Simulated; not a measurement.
**ZnCu2SnS4: response to strain**

Base system: ZnCu$_{2}$SnS$_{4}$ (space group I-4, No. 82; a = 5.374 Å, c = 10.755 Å). Axes: x, y, z lie along a, b, c of the conventional cell.

Strains are applied to the cell and any free atomic positions relax.

Computed with PBEsol, no spin-orbit coupling.

Notes on the quantities. pressure: mean of the normal stresses, compression positive; band gap: uncertain: the Fermi level lies in a band; the base alone; energy relative to the base: free energy F.

```tsv
variant	pressure	band gap	energy relative to the base	shortest interatomic distance
base	-0.01 GPa	0.11 eV	0 meV/atom	2.271 Å
uniaxial strain ε_xx = −2.25 %	1.90 GPa	0.18 eV	+3.3 meV/atom	2.253 Å
uniaxial strain ε_xx = −1.50 %	___	0.16 eV	___	___
uniaxial strain ε_xx = −0.75 %	0.60 GPa	0.13 eV	+0.4 meV/atom	2.265 Å
```

Problem. Complete the table.

Solution. 
- uniaxial strain ε_xx = −1.50 %, pressure: 1.24 GPa
- uniaxial strain ε_xx = −1.50 %, energy relative to the base: +1.4 meV/atom
- uniaxial strain ε_xx = −1.50 %, shortest interatomic distance: 2.259 Å

Stability against distortions was not tested. The final runs are not spin-polarised. A zero or small gap of ZnCu2SnS4 can be the functional's error rather than a property of the material.
